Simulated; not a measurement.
Li: uniaxial strain ε_zz = −2.00 %

Consider Li in the bcc (W type) structure (space group Im-3m, No. 229; a = 3.435 Å; relaxed with 0.1 eV smearing). Axes: x, y, z lie along the cube axes.

Now apply this change: uniaxial strain ε_zz = −2.00 %, all other strain components held at zero; the atoms relax in the strained cell.

Method: plane-wave PAW DFT at the PBE level (unnamed code 420 eV), no spin-orbit coupling. k-mesh 27×27×27 (Γ-centred); smearing 0.1 eV (Fermi–Dirac).

- Volume per atom: 19.86 Å³ (base 20.27 Å³)
- Space group: I4/mmm (No. 139) (base Im-3m (No. 229))
- Shortest interatomic distance: 2.955 Å (base 2.975 Å)
- Energy relative to the base (free energy F): +0.4 meV/atom
- Pressure (mean of the normal stresses, compression positive): 0.3 GPa (base 0.0 GPa)
- Band gap: zero (base zero)
- Stress (xx, yy, zz, yz, xz, xy; compression positive): (0.3, 0.3, 0.3, 0.0, 0.0, 0.0) GPa

Stability against distortions was not tested.
